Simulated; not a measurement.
Start from PbI2 in the CdI2 type structure (space group P-3m1, No. 164; a = 4.560 Å, c = 7.054 Å).

The values are results of r2SCAN+rVV10, without spin-orbit coupling, not measurements.

For the base:

The gap between the host's bands is 2.58 eV and the gap character is direct at A.

Perturbation: 0.127 electrons added to each cell, a density of 1.0×10^21 cm⁻³, with a uniform compensating background at fixed cell and a 300 K Fermi–Dirac width.

Problem. What does the calculation give for the gap between the host's bands, largest internal atomic displacement and gap character after the change?

Solution. The gap between the host's bands increases by 0.015 eV (2.58 eV → 2.60 eV); the largest internal atomic displacement comes out as 0.011 Å; the gap character stays direct at A.

Carriers are added with a uniform compensating background; total energy and stress of such cells depend on the potential's zero and are not compared; many-body gap narrowing is missing at this level. Spin-orbit coupling, missing from the scalar runs, can matter with I and Pb. Stability against distortions was not tested.
